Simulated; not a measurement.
Start of a relaxation of fcc Al (1 1 1) on alpha cristobalite (1 0 1) (film strained to the substrate, started from cuts of the bulks and a machine-learned relaxation; slabs Si14O28 and Al24, which can lie off the formulas), prepared with a machine-learned potential:

```
CELL_PARAMETERS angstrom
      8.73100     0.00000     0.01442
      0.00000     5.08305     0.00120
      1.49582    -2.11216    24.39280
ATOMIC_POSITIONS crystal
  Si 0.90659 0.83176 0.08120
  Si 0.45616 0.24722 0.07909
  Si 0.42667 0.37680 0.20466
  Si 0.26497 0.73070 0.04795
  O  0.09389 0.81089 0.07655
  O  0.84402 0.59747 0.03479
  O  0.50370 0.30188 0.14293
  O  0.84180 0.10751 0.06588
  O  0.38702 0.94381 0.07517
  O  0.84735 0.77323 0.14333
  O  0.31101 0.44610 0.07057
  O  0.24296 0.32937 0.20502
  Si 0.55353 0.89816 0.25944
  Si 0.07813 0.29205 0.23744
  Si 0.05101 0.44187 0.36661
  Si 0.88982 0.77919 0.20736
  O  0.73696 0.85254 0.24678
  O  0.45800 0.68691 0.22169
  O  0.09716 0.35366 0.30259
  O  0.50686 0.19586 0.24677
  O  0.02330 0.99016 0.22268
  O  0.50736 0.86056 0.32309
  O  0.95009 0.48641 0.21701
  O  0.86700 0.40626 0.37772
  Si 0.17681 0.96606 0.42254
  Si 0.71414 0.36614 0.41711
  Si 0.68208 0.54596 0.54038
  Si 0.52540 0.85412 0.38836
  O  0.36114 0.91899 0.42106
  O  0.09705 0.74946 0.38034
  O  0.75497 0.42205 0.48116
  O  0.14510 0.25984 0.40425
  O  0.65473 0.06433 0.40829
  O  0.10033 0.94573 0.48438
  O  0.57996 0.56235 0.40164
  O  0.49576 0.51409 0.54278
  Si 0.33399 0.44197 0.57560
  Si 0.14154 0.93689 0.54901
  O  0.74159 0.84325 0.55378
  O  0.73707 0.37009 0.59078
  O  0.29586 0.13252 0.55539
  O  0.20385 0.62870 0.55150
  Al 0.76138 0.04330 0.61590
  Al 0.49394 0.00689 0.67397
  Al 0.66802 0.52635 0.66779
  Al 0.12949 0.03134 0.67392
  Al 0.31886 0.54377 0.67531
  Al 0.99511 0.52861 0.67893
  Al 0.79937 0.72897 0.76615
  Al 0.47676 0.73510 0.76596
  Al 0.62971 0.23927 0.76365
  Al 0.12684 0.75467 0.76970
  Al 0.29126 0.23721 0.76293
  Al 0.94648 0.22081 0.76738
  Al 0.77527 0.44592 0.86212
  Al 0.44107 0.43499 0.85523
  Al 0.62378 0.95385 0.85830
  Al 0.10286 0.43375 0.85486
  Al 0.29026 0.94002 0.85553
  Al 0.94176 0.93725 0.86558
  Al 0.71796 0.30210 0.03154
  Al 0.44243 0.15205 0.94917
  Al 0.57684 0.64993 0.94744
  Al 0.11772 0.15096 0.94704
  Al 0.25002 0.65537 0.94863
  Al 0.92335 0.59664 0.95804
```

These are PBE (plane waves to 420 eV, PAW) values and carry that method's errors. Scalar-relativistic, without spin–orbit coupling; the runs are not spin-polarised. Its k-point mesh 3×5×1, Fermi–Dirac width 0.05 eV.

Held fixed: cell quantities a, b, gamma; free forces relaxed under 0.04 eV/Å.

### Question
What does it relax into, and how much energy is released?

### Answer
The energy falls by 1.743 eV, and the end has space group P1.

```
CELL_PARAMETERS angstrom
      8.72955    -0.00011     0.15999
     -0.00005     5.08305     0.00655
      1.90247    -2.08645    24.28376
ATOMIC_POSITIONS crystal
  Si 0.94865 0.90439 0.08593
  Si 0.49521 0.35802 0.08197
  Si 0.38984 0.35771 0.20488
  Si 0.29922 0.82345 0.04602
  O  0.13678 0.91681 0.08263
  O  0.89565 0.67751 0.03753
  O  0.47009 0.25383 0.14372
  O  0.87465 0.17762 0.07310
  O  0.41058 0.10990 0.04070
  O  0.87907 0.80777 0.14508
  O  0.39043 0.62936 0.08300
  O  0.20482 0.33574 0.20348
  Si 0.51722 0.88331 0.25803
  Si 0.04895 0.31195 0.24469
  Si 0.01454 0.40861 0.37152
  Si 0.87250 0.79889 0.21209
  O  0.70069 0.86890 0.24012
  O  0.43183 0.66470 0.21953
  O  0.08966 0.38947 0.30748
  O  0.45345 0.17616 0.24944
  O  0.99137 0.00764 0.23838
  O  0.47677 0.83454 0.32219
  O  0.91688 0.50244 0.22590
  O  0.83295 0.33483 0.36911
  Si 0.13362 0.92994 0.43124
  Si 0.67958 0.32743 0.41260
  Si 0.65890 0.55562 0.53059
  Si 0.48648 0.81858 0.38776
  O  0.31717 0.86239 0.42096
  O  0.03353 0.70783 0.39866
  O  0.73777 0.41036 0.47317
  O  0.10337 0.21084 0.40668
  O  0.60864 0.03247 0.41050
  O  0.07558 0.95093 0.49705
  O  0.54736 0.52587 0.39750
  O  0.47725 0.48694 0.53442
  Si 0.32558 0.42313 0.57624
  Si 0.13391 0.91625 0.55857
  O  0.69431 0.86640 0.53616
  O  0.73219 0.41713 0.58295
  O  0.28728 0.10795 0.56306
  O  0.18739 0.60187 0.55608
  Al 0.73552 0.06546 0.59361
  Al 0.52363 0.01599 0.67740
  Al 0.72464 0.55848 0.66011
  Al 0.96520 0.99109 0.65043
  Al 0.37632 0.51189 0.67520
  Al 0.03590 0.50070 0.67768
  Al 0.83881 0.70622 0.76577
  Al 0.51865 0.72185 0.76720
  Al 0.68209 0.21007 0.76100
  Al 0.17665 0.72284 0.76306
  Al 0.32941 0.20661 0.76270
  Al 0.00232 0.18497 0.76149
  Al 0.82290 0.39762 0.85756
  Al 0.48544 0.40213 0.85488
  Al 0.64340 0.93177 0.87209
  Al 0.14573 0.42192 0.85522
  Al 0.31648 0.91593 0.85937
  Al 0.96644 0.90215 0.86049
  Al 0.76534 0.39611 0.04215
  Al 0.43171 0.12916 0.95918
  Al 0.63095 0.54224 0.94714
  Al 0.11021 0.13659 0.94648
  Al 0.28272 0.61568 0.95064
  Al 0.95510 0.63905 0.95820
```
